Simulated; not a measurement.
## Si: uniaxial strain ε_zz = +3.83 %

Start from Si in the diamond structure (space group Fd-3m, No. 227; a = 5.444 Å). Axes: x, y, z lie along the cube axes.

Modification: uniaxial strain ε_zz = +3.83 %, all other strain components held at zero; the atoms relax in the strained cell.

Level of theory: r2SCAN (PAW, no SOC). Γ-centred 10×10×10 mesh, Fermi–Dirac width 0.05 eV.

```json
[
 {"quantity": "volume per atom", "base": "20.17 Å³", "changed": "20.94 Å³", "shift": "+0.77 Å³"},
 {"quantity": "space group", "base": "Fd-3m (No. 227)", "changed": "I4_1/amd (No. 141)", "shift": "–"},
 {"quantity": "shortest interatomic distance", "base": "2.357 Å", "changed": "2.388 Å", "shift": "+0.0305 Å"},
 {"quantity": "energy relative to the base (free energy F)", "base": "0 meV/atom", "changed": "+15 meV/atom", "shift": "+15 meV/atom"},
 {"quantity": "pressure (mean of the normal stresses, compression positive)", "base": "0.0 kbar", "changed": "-34.0 kbar", "shift": "-34.0 kbar"},
 {"quantity": "band gap", "base": "0.78 eV", "changed": "0.63 eV", "shift": "-0.15 eV"},
 {"quantity": "gap character", "base": "–", "changed": "indirect, Γ → Γ–X (80 % along)", "shift": "–"},
 {"quantity": "smallest direct gap", "base": "2.74 eV", "changed": "2.58 eV", "shift": "-0.16 eV"},
 {"quantity": "electron mass", "base": "0.91 mₑ along k, 0.19 mₑ across (off the special points)", "changed": "0.94 mₑ along k, 0.19 mₑ across (off the special points)", "shift": "–"},
 {"quantity": "valence-band top at Γ (three highest levels, from the VBM)", "base": "0.00, 0.00, 0.00 eV", "changed": "0.00, 0.00, -0.29 eV", "shift": "–"},
 {"quantity": "valley order (the lowest conduction-band minima on the path, energy above the VBM, named in the base's zone)", "base": "a point along ⟨100⟩, about 1.0 Å⁻¹ from Γ 0.78 eV; L along ⟨111⟩ 1.84 eV", "changed": "a point along [100], about 0.9 Å⁻¹ from Γ 0.63 eV; a point along [001], about 1.0 Å⁻¹ from Γ 0.97 eV; L along [1-11] 1.55 eV", "shift": "–"},
 {"quantity": "stress (xx, yy, zz, yz, xz, xy; compression positive)", "base": "–", "changed": "(-2.01, -2.01, -6.19, 0.00, 0.00, 0.00) GPa", "shift": "–"}
]
```

Final structure:

```yaml
crystal:
  lattice:
    - [0.00000, 2.72216, 2.82641]
    - [2.72216, 0.00000, 2.82641]
    - [2.72216, 2.72216, 0.00000]
  atoms:
    - { symbol: Si, position: [0.50000, 0.50000, 0.50000] }
    - { symbol: Si, position: [0.75000, 0.75000, 0.75000] }
```

Effective masses come from finite differences of ±0.01 Å⁻¹. Along k means along the line from Γ to the band edge. Stability against distortions was not tested. Labels are those of the standard path for the cell's own space group.
